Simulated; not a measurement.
# A computed series for ZnCu2SnS4: response to strain

Consider ZnCu₂SnS₄ (space group I-4, No. 82).

```xyz
8
Lattice="-2.6587 2.6587 5.3215 2.6587 -2.6587 5.3215 2.6587 2.6587 -5.3215" Properties=species:S:1:pos:R:3 pbc="T T T"
Cu     0.0000     0.0000     0.0000
Cu     0.0000     2.6587     2.6608
Zn     2.6587     0.0000     2.6608
Sn     0.0000     0.0000     5.3215
S      1.4342    -1.3853     6.7086
S      1.2735     1.2246    -1.3870
S      1.2246     4.0440     1.3870
S      1.3853     1.4342     3.9345
```

Strains are applied to the cell and any free atomic positions relax.

Method: LDA/PAW, spin-orbit coupling left out.

Notes on the quantities. energy relative to the base: free energy F.

```json
[
 {"change": "base", "width of the top valence band": "1.07 eV", "energy relative to the base": "0 meV/atom", "band gap": "0.14 eV"},
 {"change": "isotropic strain −3.00 %", "width of the top valence band": "1.31 eV", "energy relative to the base": "+47 meV/atom", "band gap": "0.41 eV"},
 {"change": "isotropic strain −2.25 %", "width of the top valence band": "1.24 eV", "energy relative to the base": "+26 meV/atom", "band gap": "0.34 eV"},
 {"change": "isotropic strain −1.50 %", "width of the top valence band": "1.18 eV", "energy relative to the base": "+11 meV/atom", "band gap": "0.27 eV"},
 {"change": "isotropic strain −0.75 %", "width of the top valence band": "1.12 eV", "energy relative to the base": "+2.7 meV/atom", "band gap": "0.20 eV"}
]
```

No phonon test of stability was made. All final runs are without spin polarisation. The zero or small gap of ZnCu2SnS4 can change with the level of theory.
